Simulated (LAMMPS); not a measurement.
Symmetric tilt boundaries about [1-10] in Al (fcc) at 0 K, each the lowest of many starting structures.

Model: classical force field (static), pair style eam/fs, file Al_mm.eam.fs (LAMMPS).

| rotation (°) | energy | Σ | excess volume | plane |
|---|---|---|---|---|
| 13.4 | 0.430 J/m² | 73 | 0.33 Å | (1 1 12) |
| 16.1 | 0.451 J/m² | 51 | 0.35 Å | (1 1 10) |
| 20.1 | 0.466 J/m² | 33 | 0.36 Å | (118) |
| 26.5 | 0.464 J/m² | 19 | 0.37 Å | (116) |
| 33.7 | 0.426 J/m² | 107 | 0.36 Å | (3 3 14) |
| 38.9 | 0.399 J/m² | 9 | 0.39 Å | (114) |
| 44 | 0.359 J/m² | 57 | 0.36 Å | (227) |
| 50.5 | 0.190 J/m² | 11 | 0.21 Å | (113) |
| 55.9 | 0.338 J/m² | 41 | 0.34 Å | (338) |
| 59 | 0.374 J/m² | 33 | 0.37 Å | (225) |
| 61 | 0.402 J/m² | 97 | 0.36 Å | (5 5 12) |
| 70.5 | 0.418 J/m² | 3 | 0.41 Å | (112) |
| 86.6 | 0.411 J/m² | 17 | 0.26 Å | (223) |
| 97.1 | 0.351 J/m² | 57 | 0.24 Å | (445) |
| 99.4 | 0.326 J/m² | 43 | 0.22 Å | (556) |
| 102 | 0.287 J/m² | 81 | 0.19 Å | (778) |
| 109 | 0.064 J/m² | 3 | 0.02 Å | (111) |
| 121 | 0.344 J/m² | 33 | 0.23 Å | (554) |
| 124 | 0.375 J/m² | 41 | 0.25 Å | (443) |
| 130 | 0.415 J/m² | 11 | 0.29 Å | (332) |
| 136 | 0.485 J/m² | 57 | 0.35 Å | (774) |
| 141 | 0.474 J/m² | 9 | 0.46 Å | (221) |
| 148 | 0.500 J/m² | 27 | 0.45 Å | (552) |
| 153 | 0.454 J/m² | 19 | 0.40 Å | (331) |
| 160 | 0.436 J/m² | 33 | 0.38 Å | (441) |

Caution (rows 26.5; 44): the lowest energy was reached by under three starts, so a lower structure may have been missed.
